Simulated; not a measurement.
Surface: Si(100) 2x1 dimer surface, one row of 4 dimers, 5 layers, bottom layer H-capped and fixed, every top atom capped by H; cell 7.7 x 15.3 Å; two neighbouring H replaced by NH2; about 5 Å thick over the host's atoms, 24 atoms held; the lower dihydride is canted and the layers over it are shifted sideways by a few tenths of an Å, alike in all states. Method: PBE-D3(BJ) (plane waves to 420 eV, PAW). Sampling: 2x1x1 k points. The slab states were run without spin polarisation. No spin-orbit coupling. Slab thickness, cell and mesh are as stated and are not converged limits. Electronic energies at 0 K: ends relaxed, saddle points by climbing-image NEB or a search from the band's top, no zero-point energy. The saddle order is not shown. The ends were relaxed from one prepared geometry each.

The reaction: TMI exchanges a ligand with a surface N-H group and alkane forms. Bonds to break: N(62)-H(63), In(a0)-C(a9). Bonds to form or keep: N(62)-In(a0), H(63)-C(a9).

Relaxed start, atoms near the reaction:

```
atom    x (Å)   y (Å)   z (Å)
------  -----  ------  ------
Si(3)   4.078   4.492   7.589
Si(7)   4.695   6.394   6.347
H(31)   4.616   4.498   8.994
Si(32)  1.642   8.291   7.599
Si(34)  4.045   8.287   7.577
Si(38)  4.718  10.233   6.439
H(61)   4.572  12.200   9.018
N(62)   4.400   8.052   9.327
H(63)   5.032   7.267   9.500
H(64)   3.498   7.811   9.770
N(65)   1.214   8.092   9.286
H(66)   8.276   7.316   9.540
H(67)   0.969   8.916   9.832
In(a0)  5.149   9.604  11.079
C(a1)   3.161  10.468  11.408
H(a2)   2.486   9.726  11.855
H(a3)   3.212  11.334  12.082
H(a4)   2.733  10.814  10.458
C(a5)   6.749  10.757  10.111
H(a6)   6.530  11.831  10.102
H(a7)   7.701  10.617  10.643
H(a8)   6.874  10.433   9.068
C(a9)   5.847   7.904  12.292
H(a10)  6.262   8.254  13.247
H(a11)  5.032   7.204  12.517
H(a12)  6.644   7.354  11.772
```

Q: Predict the barrier and the reaction energy of this step.

A: Barrier 1.12 eV forward and 1.34 eV back, reaction energy -0.21 eV.

Q: How long are the bonds that change, at the top of the path?

A: 
| pair | start (Å) | top (Å) | end (Å) |
|---|---|---|---|
| N(62)-H(63) | 1.02 | 1.30 | 2.71 |
| N(62)-In(a0) | 2.46 | 2.28 | 2.15 |
| H(63)-C(a9) | 2.98 | 1.45 | 1.10 |
| In(a0)-C(a9) | 2.20 | 2.51 | 4.02 |

Here TMI is trimethylindium.
